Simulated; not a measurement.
Consider Ca vacancy in CaCl2 (Pnnm), charge state -2. Method: PBE, PAW (plane waves to 420 eV).

72-site cell at the relaxed PBE lattice, the Γ point alone, smearing 0.01 eV, spin-restricted, no finite-size correction. Energies are static. The charge state is imposed; whether it is stable for some Fermi level was not computed. Forms of the defect that were not tried may lie lower.

Barriers: single points on a 2×2×2 k-point mesh shifted by half a step at the bands' geometries.

The step: a nearby Ca atom hops onto the vacant site. Atoms about the jump, Cartesian Å from the middle of the jump, before and after:

```json
[
 {"atom": "Ca1", "x0": "1.57", "y0": "1.58", "z0": "-1.02", "x1": "-1.57", "y1": "-1.58", "z1": "1.02"},
 {"atom": "Cl2", "x0": "-0.20", "y0": "-0.33", "z0": "-1.20", "x1": "-0.36", "y1": "-0.46", "z1": "-1.02"},
 {"atom": "Cl3", "x0": "0.34", "y0": "2.91", "z0": "1.08", "x1": "0.18", "y1": "2.91", "z1": "1.27"},
 {"atom": "Cl4", "x0": "2.98", "y0": "0.44", "z0": "1.08", "x1": "3.01", "y1": "0.32", "z1": "1.26"},
 {"atom": "Cl5", "x0": "0.36", "y0": "2.94", "z0": "-3.14", "x1": "0.17", "y1": "2.91", "z1": "-3.31"},
 {"atom": "Cl6", "x0": "-3.57", "y0": "0.45", "z0": "1.08", "x1": "-3.53", "y1": "0.40", "z1": "1.09"},
 {"atom": "Cl7", "x0": "-0.20", "y0": "-0.33", "z0": "3.37", "x1": "-0.33", "y1": "-0.43", "z1": "3.20"},
 {"atom": "Ca8", "x0": "1.57", "y0": "1.58", "z0": "3.19", "x1": "1.60", "y1": "1.61", "z1": "3.08"}
]
```

Give the saddle-point geometry and the barrier.


```json
[
 {"atom": "Ca1", "x": "0.12", "y": "1.04", "z": "-0.11"},
 {"atom": "Cl2", "x": "0.10", "y": "-1.08", "z": "-1.48"},
 {"atom": "Cl3", "x": "0.29", "y": "3.16", "z": "1.46"},
 {"atom": "Cl4", "x": "2.63", "y": "0.44", "z": "1.06"},
 {"atom": "Cl5", "x": "0.06", "y": "2.55", "z": "-2.68"},
 {"atom": "Cl6", "x": "-3.12", "y": "0.72", "z": "0.90"},
 {"atom": "Cl7", "x": "-0.27", "y": "-0.19", "z": "3.06"},
 {"atom": "Ca8", "x": "1.65", "y": "1.64", "z": "3.39"}
]
```
It lies 0.98 eV above the start and 0.98 eV above the end. The program found a first-order saddle point.
